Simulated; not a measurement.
Starting structure for a constructed model of the (0001) surface of hcp Ti, p(2x2) layer of Sn, one a cell, on the site that continues the host's stacking (bottom of the slab: a bare face, its two planes held).

```yaml
crystal:
  lattice:
    - [5.87727, 0.00000, 0.00000]
    - [-2.93864, 5.08987, 0.00000]
    - [0.00000, 0.00000, 30.50000]
  atoms:
    - { symbol: Ti, position: [0.33333, 0.16667, 0.26663] }
    - { symbol: Ti, position: [0.33333, 0.66667, 0.26663] }
    - { symbol: Ti, position: [0.83333, 0.16667, 0.26663] }
    - { symbol: Ti, position: [0.83333, 0.66667, 0.26663] }
    - { symbol: Ti, position: [0.16667, 0.33333, 0.34289] }
    - { symbol: Ti, position: [0.16667, 0.83333, 0.34289] }
    - { symbol: Ti, position: [0.66667, 0.33333, 0.34289] }
    - { symbol: Ti, position: [0.66667, 0.83333, 0.34289] }
    - { symbol: Ti, position: [0.33333, 0.16667, 0.41914] }
    - { symbol: Ti, position: [0.33333, 0.66667, 0.41914] }
    - { symbol: Ti, position: [0.83333, 0.16667, 0.41914] }
    - { symbol: Ti, position: [0.83333, 0.66667, 0.41914] }
    - { symbol: Ti, position: [0.16667, 0.33333, 0.49540] }
    - { symbol: Ti, position: [0.16667, 0.83333, 0.49540] }
    - { symbol: Ti, position: [0.66667, 0.33333, 0.49540] }
    - { symbol: Ti, position: [0.66667, 0.83333, 0.49540] }
    - { symbol: Ti, position: [0.33333, 0.16667, 0.57165] }
    - { symbol: Ti, position: [0.33333, 0.66667, 0.57165] }
    - { symbol: Ti, position: [0.83333, 0.16667, 0.57165] }
    - { symbol: Ti, position: [0.83333, 0.66667, 0.57165] }
    - { symbol: Ti, position: [0.16667, 0.33333, 0.64791] }
    - { symbol: Ti, position: [0.16667, 0.83333, 0.64791] }
    - { symbol: Ti, position: [0.66667, 0.33333, 0.64791] }
    - { symbol: Ti, position: [0.66667, 0.83333, 0.64791] }
    - { symbol: Sn, position: [0.33333, 0.16667, 0.73337] }
```

Computed with PBE (plane waves to 420 eV, PAW).

Model: 25-atom slab, 14.2 Å thick at the start, 8x8x1 mesh, Fermi-Dirac 0.1 eV, dipole correction, 8 atoms held, the rest relaxed; held to the start's symmetry, so lower structures may exist; no spin, no spin-orbit, no U. Held atoms (counted from 1): 1, 2, 3, 4, 5, 6, 7, 8.

Q: Which atoms move most when this structure relaxes, how far, and what energy is gained?

A: the energy falls by 0.45 eV. It is one candidate, not shown to be the stable structure of the face. Moves over a fifth of the largest (Å, atoms counted from 1):

| atom | Δx | Δy | Δz |
|---|---|---|---|
| Sn25 | 0.00 | 0.00 | -0.38 |
| Ti24 | 0.00 | 0.00 | 0.17 |
| Ti18 | 0.03 | 0.02 | 0.12 |
| Ti19 | 0.00 | -0.04 | 0.12 |
| Ti20 | -0.03 | 0.02 | 0.12 |
| Ti21 | 0.06 | -0.04 | -0.09 |
| Ti22 | 0.00 | 0.07 | -0.09 |
| Ti23 | -0.06 | -0.04 | -0.09 |

Path of the relaxation:

| step | E − E_final (eV) | largest force component (eV/Å) |
|---|---|---|
| 1 | 0.447 | 1.316 |
| 2 | 0.120 | 0.815 |
| 3 | 0.016 | 0.286 |
| 4 | 0.002 | 0.073 |
| 5 | 0.001 | 0.053 |
| 6 | 0.000 | 0.003 |
